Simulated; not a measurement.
Worked example: self-consistent single point of SrGe2Ru2 (I4mm, 5 atoms in the cell) in the unnamed code.

Method of the run: LDA (PW92), default PAW files made with PBE (plane waves; the unnamed code).

```xyz
5
Lattice="-2.1500 2.1500 5.1413 2.1500 -2.1500 5.1413 2.1500 2.1500 -5.1413" Properties=species:S:1:pos:R:3 pbc="T T T"
Sr     0.0000     0.0000     0.0500
Ge     0.0000     0.0000     6.6033
Ge     0.0000     0.0000     3.6793
Ru     0.0000     2.1500     2.5706
Ru     2.1500     0.0000     2.5706
```

Reference input (self-consistent single point, DFT, LDA (PW92), plane waves, default PAW files made with PBE): basis.ecutwfc = 30.9 Ry; kpoints.mp_grid.grid = 8 8 8; hamiltonian.xc = lda; hamiltonian.pseudopotentials = {kind: paw} (the program's default PAW files); scf.occupations.method = fermi_dirac; scf.occupations.width = 0.0073 Ry. This run's input differs from it in these lines:

Unnamed-code input:
```diff
@@ -15,3 +15,3 @@
   mp_grid:
-    grid: [8, 8, 8]
+    grid: [13, 13, 13]
 hamiltonian:
@@ -22,4 +22,4 @@
   occupations:
-    method: fermi_dirac
-    width: 0.0073 Ry
+    method: methfessel_paxton
+    width: 0.022 Ry
 output:
```

Output (repeated stretches shortened):

```
SCF iter   1: F=—  HF=-23394.852705 eV  |F-HF|=—  |Δ(HF+E_count)|=         —  Δρ=6.41e-3  dr2=2.93e-2  ethr=1.77e-3  ⟨swp⟩=6.3  Hψ=32145  notcnv=0
all-band conjugate gradients solve this SCF's bands
preconditioner: auto → Kerker (q_TF=auto, 2.593 Å⁻¹)
SCF iter   2: F=—  HF=-23394.851720 eV  |F-HF|=—  |Δ(HF+E_count)|=   9.85e-4  S|Δr|=    0.00e0  Δρ=4.05e-3  dr2=1.64e-2  ethr=4.18e-5  ⟨swp⟩=2.9  Hψ=16020  notcnv=0
   [... lines left out ...]
SCF iter   7: F=—  HF=-23394.848277 eV  |F-HF|=—  |Δ(HF+E_count)|=   2.99e-6  S|Δr|=    0.00e0  Δρ=1.72e-5  dr2=5.99e-7  ethr=2.33e-8  ⟨swp⟩=2.0  Hψ=9945  notcnv=0
SCF iter   8: F=—  HF=-23394.848277 eV  |F-HF|=—  |Δ(HF+E_count)|=   6.69e-8  S|Δr|=    0.00e0  Δρ=9.94e-6  dr2=1.92e-7  ethr=1.43e-10  ⟨swp⟩=9.6  Hψ=37574  notcnv=0
SCF iter   9: F=-23394.848277 eV  HF=-23394.848277 eV  |F-HF|=3.11e-8  |Δ(HF+E_count)|=   2.16e-8  S|Δr|=    0.00e0  Δρ=3.57e-6  dr2=3.03e-8  ethr=1.43e-10  ⟨swp⟩=4.0  Hψ=25044  notcnv=0
SCF 1 converged in 9 iterations: F = -23394.848277 eV  dr2 = 3.03e-8
Stability not checked (fill_not_monotonic)
Free energy (F): -23394.848277 eV
Internal energy: -23394.864242 eV  (E = F + TS)
E sigma→0 (E₀):  -23394.852268 eV
Entropy (-TS):   0.015965 eV (3.193 meV/atom)
Fermi energy:    13.369480 eV
--- Forces (eV/Å), atoms counted from 1 ---
  atom   1  Sr     0.00000000     0.00000000    -0.17540641
  atom   2  Ge     0.00000000     0.00000000     0.07922891
  atom   3  Ge    -0.00000000    -0.00000000    -0.00449242
  atom   4  Ru     0.00000000     0.00000000     0.05033854
  atom   5  Ru    -0.00000000     0.00000000     0.05033854
--- Stress (GPa, compression-positive) ---
       -3.975968       0.000000      -0.000000
        0.000000      -3.975968       0.000000
       -0.000000       0.000000      -3.442424
  P = ⅓ Tr σ = -3.7981 GPa (-37.981 kbar)
  The stress holds the Pulay correction. Without it, at fixed plane waves, as pw.x and ABINIT print it: P = -3.8234 GPa
```

The run converged in 9 iterations. Against the reference run the free energy rises by 7.4 meV/atom, though the energy extrapolated to zero smearing hardly moves (-23394.848 to -23394.852 eV per cell), so the rise mostly reflects the changed smearing. The pressure goes from -3.70 to -3.80 GPa, the zz stress (positive for compression) goes from -3.08 to -3.44 GPa and the largest force goes from 0.181 to 0.175 eV/Å.

The starting cell comes from a database of computed structures (which also holds hypothetical and non-ambient phases and stackings), without a prior relaxation at this level. Its lattice was rescaled by up to half a per cent. One atom was moved a little off its site on purpose. Spin polarisation is off. With a pressure of about -4 GPa the cell is away from its equilibrium volume at this level. The unnamed code's pressure includes its estimate of the finite-basis (Pulay) stress.
